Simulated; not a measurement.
System: AlB2-type AlB2. Method: B3LYP (VWN-RPA form) (plane waves, PAW).

Run with plane-wave cutoff 460 eV, 12×12×8 k mesh (along the axes of the cell as run), Fermi–Dirac smearing 0.05 eV, scalar-relativistic PAW data made under PBE.

Computed at the level's own relaxed cell.

Task: What does this level give for the equilibrium lattice constant a and c axis length?

Result: 
- equilibrium lattice constant a: 2.999 Å
- c axis length: 3.307 Å

Measured, for comparison: lattice constant a 3.006 Å, lattice parameter c 3.255 Å (300 K, not corrected to a static lattice, Al-deficient sample, Al0.89B2; as tabulated in Loa et al. (2002), arXiv:cond-mat/0206051). Computed (rounded) less measured: lattice constant a -0.2 %, lattice parameter c +1.6 %.

Computed values are for the static lattice.

It cost very roughly 18 core-minutes of CPU time.
